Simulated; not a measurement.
The parent structure is RbBr in the rock salt structure (space group Fm-3m, No. 225; a = 7.018 Å). Axes: x, y, z lie along the cube axes.

Method: PBE (plane waves to 420 eV, PAW, scalar-relativistic without spin-orbit coupling).

Strains are applied to the cell and any free atomic positions relax; under biaxial strain the out-of-plane vector relaxes too.

One change was made to it. Results:

The pressure (mean of the normal stresses, compression positive) goes from zero to -0.14 GPa; the energy increases by 0.7 meV/atom; the valence-band top at Γ (three highest levels, from the VBM) becomes 0.00, -0.04, -0.04 eV (base: 0.00, 0.00, 0.00 eV).

Problem. Which of these changes matches the shifts?
(A) biaxial strain +2.08 %, plane normal [111], relaxed out of plane
(B) biaxial strain +1.25 %, plane normal [111], relaxed out of plane
(C) biaxial strain +2.50 %, plane normal [111], relaxed out of plane
(D) biaxial strain −2.08 %, plane normal [111], relaxed out of plane

Solution. B, biaxial strain +1.25 %, plane normal [111], relaxed out of plane. For comparison, the energy relative to the base in the other runs: biaxial strain +2.50 %, plane normal [111], relaxed out of plane gives +2.8 meV/atom; biaxial strain −2.08 %, plane normal [111], relaxed out of plane gives +2.1 meV/atom; biaxial strain +2.08 %, plane normal [111], relaxed out of plane gives +1.9 meV/atom.

The levels and masses belong to the bands next to the band gap. Whether these cells are dynamically stable was not tested.

The program is an electronic-structure code.
